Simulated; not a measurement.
Start of a relaxation of (K,Na)(Nb,Ta)O3 alloy cell KNaNbTaO6 (perovskite start), prepared with a machine-learned potential:

```
CELL_PARAMETERS angstrom
      4.04158     4.03983    -0.01112
     -4.02942     4.02768    -0.00020
     -0.01095    -0.01134     8.06410
ATOMIC_POSITIONS crystal
  Na 0.03551 0.00017 0.98394
  K  0.00232 0.00149 0.49459
  Na 0.54441 0.49968 0.98668
  K  0.50526 0.50153 0.49458
  Ta 0.50906 0.00111 0.24102
  Ta 0.51120 0.00169 0.74722
  Nb 0.01218 0.50094 0.23722
  Nb 0.01317 0.50127 0.74194
  O  0.47508 0.00547 0.00244
  O  0.49307 0.99977 0.50524
  O  0.98695 0.49866 0.00269
  O  0.98592 0.50377 0.50503
  O  0.23515 0.75611 0.25099
  O  0.24082 0.75204 0.75848
  O  0.73565 0.25066 0.24834
  O  0.73483 0.25411 0.76108
  O  0.23849 0.25078 0.25333
  O  0.23629 0.24711 0.75594
  O  0.73264 0.74973 0.24528
  O  0.73864 0.75380 0.76400
```

Computed with PBE (plane waves to 420 eV, PAW). Scalar-relativistic, without spin–orbit coupling; the runs are not spin-polarised. Its k-point mesh 4×4×3, Fermi–Dirac width 0.01 eV.

Held fixed: nothing of the cell; free forces relaxed under 0.03 eV/Å.

Question: What does it relax into, and how much energy is released?

Answer: The energy falls by 0.054 eV, and the end has space group P1.

```
CELL_PARAMETERS angstrom
      4.03277     4.02635    -0.00902
     -4.01821     4.01181     0.00059
     -0.00970    -0.00850     8.00415
ATOMIC_POSITIONS crystal
  Na 0.02766 0.99949 0.99059
  K  0.00194 0.00119 0.49660
  Na 0.53457 0.50042 0.99164
  K  0.50423 0.50139 0.49664
  Ta 0.51208 0.00102 0.24476
  Ta 0.51318 0.00099 0.75036
  Nb 0.01368 0.50095 0.23667
  Nb 0.01475 0.50082 0.74221
  O  0.47862 0.00206 0.00155
  O  0.49088 0.00175 0.50253
  O  0.98508 0.50220 0.00172
  O  0.98895 0.50167 0.50424
  O  0.23684 0.75230 0.24844
  O  0.23842 0.75191 0.75649
  O  0.73709 0.25224 0.24635
  O  0.73797 0.25239 0.75925
  O  0.23718 0.25189 0.24817
  O  0.23797 0.25138 0.75648
  O  0.73695 0.75164 0.24608
  O  0.73860 0.75217 0.75928
```
